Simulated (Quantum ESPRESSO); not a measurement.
Output of a Quantum ESPRESSO run (abridged):

```
     Message from routine setup:
     using ibrav=0 with symmetry is DISCOURAGED, use correct ibrav instead
     G-vector sticks info
     --------------------
     sticks:   dense  smooth     PW     G-vecs:    dense   smooth      PW
     Sum        4507    2245    649               132663    46903    7229

     bravais-lattice index     =            0
     lattice parameter (alat)  =      14.3156  a.u.
     unit-cell volume          =    1373.1293 (a.u.)^3
     number of atoms/cell      =            9
     number of atomic types    =            3
     number of electrons       =        96.00
     number of Kohn-Sham states=           58
     kinetic-energy cutoff     =      40.0000  Ry
     charge density cutoff     =     320.0000  Ry
     scf convergence threshold =      1.0E-09
     mixing beta               =       0.5000
     number of iterations used =            8  plain     mixing
     Exchange-correlation= SLA  PW   PSX  PSC
                           (   1   4  10   8   0   0   0)

     crystal axes: (cart. coord. in units of alat)
               a(1) = (   1.000000   0.000000   0.000000 )
               a(2) = (  -0.500000   0.866025   0.000000 )
               a(3) = (   0.000000   0.000000   0.540444 )

     reciprocal axes: (cart. coord. in units 2 pi/alat)
               b(1) = (  1.000000  0.577350 -0.000000 )
               b(2) = (  0.000000  1.154701  0.000000 )
               b(3) = (  0.000000 -0.000000  1.850332 )

     ./y_pbesol_v1.4.uspp.F.UPF
     Pseudo is Ultrasoft + core correction, Zval = 11.0
     Using radial grid of  885 points,  6 beta functions with:
     Q(r) pseudized with  8 coefficients,  rinner =    1.200   1.200   1.200
                                                       1.200   1.200

     ./mg_pbesol_v1.4.uspp.F.UPF
     Pseudo is Ultrasoft, Zval = 10.0
     Using radial grid of  821 points,  7 beta functions with:
     Q(r) pseudized with  8 coefficients,  rinner =    1.200   1.200   1.200
                                                       1.200   1.200

     ./au_pbesol_v1.uspp.F.UPF
     Pseudo is Ultrasoft + core correction, Zval = 11.0
     Using radial grid of  985 points,  7 beta functions with:
     Q(r) pseudized with  6 coefficients,  rinner =    1.900   1.900   1.900
                                                       1.900   1.900   1.900
                                                       1.900

     atomic species   valence    mass     pseudopotential
     Y                11.00    88.90580     Y ( 1.00)
     Mg               10.00    24.30500     Mg( 1.00)
     Au               11.00   196.96660     Au( 1.00)

     12 Sym. Ops. (no inversion) found

   Cartesian axes

     site n.     atom                  positions (alat units)
         1        Y      tau(   1) = (   0.5881100   0.0000000   0.0000000  )
         2        Y      tau(   2) = (   0.2059450   0.3567072   0.0000000  )
         3        Y      tau(   3) = (  -0.2940550   0.5093182   0.0000000  )
         4        Mg     tau(   4) = (   0.2454000   0.0000000   0.2702218  )
         5        Mg     tau(   5) = (   0.3773000   0.6535028   0.2702218  )
         6        Mg     tau(   6) = (  -0.1227000   0.2125226   0.2702218  )
         7        Au     tau(   7) = (   0.0000000   0.5773503   0.2702218  )
         8        Au     tau(   8) = (   0.5000000   0.2886751   0.2702218  )
         9        Au     tau(   9) = (   0.0000000   0.0000000   0.0000000  )

     number of k points=     9  Fermi-Dirac smearing, width (Ry)=  0.0073
                       cart. coord. in units 2pi/alat
        k(    1) = (   0.0000000   0.0000000   0.0000000), wk =   0.0444444
        k(    2) = (   0.0000000   0.0000000   0.3700664), wk =   0.0888889
        k(    3) = (   0.0000000   0.0000000   0.7401328), wk =   0.0888889
        k(    4) = (   0.0000000   0.3849002   0.0000000), wk =   0.2666667
        k(    5) = (   0.0000000   0.3849002   0.3700664), wk =   0.5333333
        k(    6) = (   0.0000000   0.3849002   0.7401328), wk =   0.5333333
        k(    7) = (   0.3333333   0.5773503   0.0000000), wk =   0.0888889
        k(    8) = (   0.3333333   0.5773503   0.3700664), wk =   0.1777778
        k(    9) = (   0.3333333   0.5773503   0.7401328), wk =   0.1777778

     Dense  grid:   132663 G-vectors     FFT dimensions: (  81,  81,  45)

     Smooth grid:    46903 G-vectors     FFT dimensions: (  60,  60,  32)

     Initial potential from superposition of free atoms

     starting charge      95.0866, renormalised to      96.0000

     Self-consistent Calculation

     iteration #  1     ecut=    40.00 Ry     beta= 0.50
     Davidson diagonalization with overlap
     ethr =  1.00E-02,  avg # of iterations =  2.3

     total energy              =    -997.36038985 Ry
     estimated scf accuracy    <       1.53326263 Ry

     iteration #  2     ecut=    40.00 Ry     beta= 0.50
     Davidson diagonalization with overlap
     ethr =  1.60E-03,  avg # of iterations =  4.0

     total energy              =    -997.87481427 Ry
     estimated scf accuracy    <       1.10895917 Ry

     iteration #  3     ecut=    40.00 Ry     beta= 0.50
     Davidson diagonalization with overlap
     ethr =  1.16E-03,  avg # of iterations =  2.0

     total energy              =    -998.01219940 Ry
     estimated scf accuracy    <       0.06084138 Ry

   [... 8 blocks of this kind left out ...]

     iteration # 12     ecut=    40.00 Ry     beta= 0.50
     Davidson diagonalization with overlap
     ethr =  2.89E-11,  avg # of iterations =  4.4

     total energy              =    -998.03600837 Ry
     estimated scf accuracy    <       0.00000001 Ry

     iteration # 13     ecut=    40.00 Ry     beta= 0.50
     Davidson diagonalization with overlap
     ethr =  1.28E-11,  avg # of iterations =  2.2

     End of self-consistent calculation

          k = 0.0000 0.0000 0.0000 (  5865 PWs)   bands (ev):

   -64.5708 -64.5701 -64.5701 -32.3929 -32.3835 -32.3835 -31.5434 -31.5434
   -31.5413 -31.5393 -31.5378 -31.5369 -31.5369 -31.5309 -31.5309 -12.4900
   -12.4481 -12.4481 -12.3940 -12.3777 -12.3671 -12.3671 -12.3370 -12.3370
     3.0733   4.7696   5.2034   5.3054   5.3054   5.4428   5.4483   5.4483
     5.5062   5.5062   5.6223   5.6223   5.6882   5.6882   5.8095   5.8095
     5.8519   6.5097   8.1365   8.1365   8.3512   8.3512  11.0731  11.2280
    11.2280  11.3683  12.0447  12.0447  12.2096  12.5208  12.5208  12.8529
    12.9129  13.4047

          k = 0.0000 0.0000 0.3701 (  5865 PWs)   bands (ev):

   -64.5708 -64.5701 -64.5701 -32.3915 -32.3822 -32.3822 -31.5434 -31.5434
   -31.5412 -31.5393 -31.5380 -31.5371 -31.5371 -31.5310 -31.5310 -12.4812
   -12.4456 -12.4456 -12.4137 -12.3956 -12.3956 -12.3904 -12.3356 -12.3356
     3.5091   5.1596   5.2447   5.2447   5.3913   5.4067   5.4067   5.5073
     5.5073   5.5764   5.5764   5.6629   5.7089   5.7089   5.7927   5.7927
     5.8956   6.3316   8.3943   8.3943   8.8413   8.8413  10.0175  10.9466
    11.1021  11.1379  11.1379  11.9551  11.9551  12.1302  12.1302  12.7209
    13.1134  13.3694

   [... 7 blocks of this kind left out ...]

     the Fermi energy is    10.3768 ev

!    total energy              =    -998.03600837 Ry
     estimated scf accuracy    <          6.2E-10 Ry
     smearing contrib. (-TS)   =      -0.01800632 Ry
     internal energy E=F+TS    =    -998.01800205 Ry

     The total energy is F=E-TS. E is the sum of the following terms:
     one-electron contribution =    -350.68300536 Ry
     hartree contribution      =     217.83585070 Ry
     xc contribution           =    -317.17550851 Ry
     ewald contribution        =    -547.99533888 Ry

     convergence has been achieved in  13 iterations

     Forces acting on atoms (cartesian axes, Ry/au):

     atom    1 type  1   force =     0.00280379   -0.00000000    0.00000000
     atom    2 type  1   force =    -0.00140190   -0.00242815    0.00000000
     atom    3 type  1   force =    -0.00140190    0.00242815    0.00000000
     atom    4 type  2   force =     0.00053567   -0.00000000    0.00000000
     atom    5 type  2   force =    -0.00026783   -0.00046390    0.00000000
     atom    6 type  2   force =    -0.00026783    0.00046390    0.00000000
     atom    7 type  3   force =     0.00000000   -0.00000000   -0.00000000
     atom    8 type  3   force =     0.00000000    0.00000000   -0.00000000
     atom    9 type  3   force =    -0.00000000    0.00000000    0.00000000

     Total force =     0.004944     Total SCF correction =     0.000033

          total   stress  (Ry/bohr**3)                   (kbar)     P=      -18.47
  -0.00013727   0.00000000   0.00000000          -20.19        0.00        0.00
   0.00000000  -0.00013727   0.00000000            0.00      -20.19        0.00
   0.00000000   0.00000000  -0.00010218            0.00        0.00      -15.03

   JOB DONE.
```

Task: Write an input that gives this output.

Result: Other spellings and defaults could give the same log, and not every line can be read from it. The input that was run (DFT, PBEsol, plane waves, GBRV 1.5 ultrasoft (PBESOL) pseudopotentials):

```fortran
&control
 calculation = 'scf',
 prefix = 'YMgAu',
 outdir = './work',
 pseudo_dir = './',
 tprnfor = .true.,
 tstress = .true.,
/
&system
 ibrav = 0,
 nat = 9,
 ntyp = 3,
 ecutwfc = 40,
 ecutrho = 320,
 occupations = 'smearing',
 smearing = 'fd',
 degauss = 0.0073499,
/
&electrons
 conv_thr = 1.0d-9,
 mixing_beta = 0.5,
/
ATOMIC_SPECIES
Y     88.9058  y_pbesol_v1.4.uspp.F.UPF
Mg    24.3050  mg_pbesol_v1.4.uspp.F.UPF
Au   196.9666  au_pbesol_v1.uspp.F.UPF
CELL_PARAMETERS angstrom
   7.5754997423     0.0000000000     0.0000000000
  -3.7877498711     6.5605752232     0.0000000000
   0.0000000000     0.0000000000     4.0941300000
ATOMIC_POSITIONS angstrom
Y     4.4552271534    0.0000000000    0.0000000000
Y     1.5601362944    2.7022353287    0.0000000000
Y    -2.2276135767    3.8583398945    0.0000000000
Mg    1.8590276368    0.0000000000    2.0470650000
Mg    2.8582360528    4.9506100634    2.0470650000
Mg   -0.9295138184    1.6099651598    2.0470650000
Au    0.0000000000    4.3737168155    2.0470650000
Au    3.7877498711    2.1868584077    2.0470650000
Au    0.0000000000    0.0000000000    0.0000000000
K_POINTS automatic
3 3 5  0 0 0
```

The starting cell comes from a database of computed structures (which also holds hypothetical and non-ambient phases and stackings), without a prior relaxation at this level.
